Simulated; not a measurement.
Surface energy of faces of bcc V in PBE and in r2SCAN, in the program (plane waves, PAW). Symmetric slabs relaxed with PBE from ideal cuts in 1x1 cells (the lowest computed cut and spin start of each face; real faces may reconstruct in larger cells); r2SCAN values are single points on them, with the bulk at the same level. No spin-orbit coupling, no U.

| face | PBE (J/m²) | r2SCAN (J/m²) |
|---|---|---|
| (100) | 2.41 | 2.58 |
| (110) | 2.44 | 2.66 |
| (111) | 2.71 | 2.94 |
| (210) | 2.52 | 2.72 |
| (211) | 2.71 | 2.94 |
| (221) | 2.67 | ? |
| (310) | 2.49 | 2.68 |
| (311) | 2.68 | 2.89 |
| (320) | 2.51 | 2.71 |

Q: Fit a straight line y = a·x + b by least squares to the 8 complete rows (x: PBE (J/m²); y: r2SCAN (J/m²)).

A: the means are x̄ = 2.5587 and ȳ = 2.7650; Σ(x − x̄)² = 0.10529 and Σ(x − x̄)(y − ȳ) = 0.11835, so a = 1.124 and b = ȳ − a·x̄ = -0.111. The largest residual is 0.028.

Q: What does the line predict for the withheld row, (221), and what did the calculation give?

A: the line gives 2.89; the calculation gave 2.88, a miss of -0.01, of the size of the fitted rows' scatter and rounding.

The program is a code for electronic structure.
